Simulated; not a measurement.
Consider FeHO₂ (space group Pmn2_1, No. 31; a = 2.7741 Å, b = 4.2045 Å, c = 4.6860 Å; ferromagnetic and low-spin, about 1 μB per Fe; a cell from a computed database, its experimental status unchecked).

Level of theory: PBEsol, no spin-orbit coupling.

Base values:

```
Quantity           Value
---------------  -------
Volume per atom  6.83 Å³
```

It is then changed as follows: cell and atoms relaxed at a pressure of 7.5 GPa.

Task: What happens to the volume per atom?

Result: The volume per atom falls by 0.21 Å³ to 6.62 Å³.

Load acts through the strain it causes; cell and atoms are relaxed under it. Whether these cells are dynamically stable was not tested. No other phases were tried under pressure. No Hubbard U is applied and both volumes are for the low-spin ferromagnetic state. At ambient pressure FeOOH of this structure is in fact a high-spin antiferromagnet with a clearly larger volume, so the values here describe the low-spin state only.
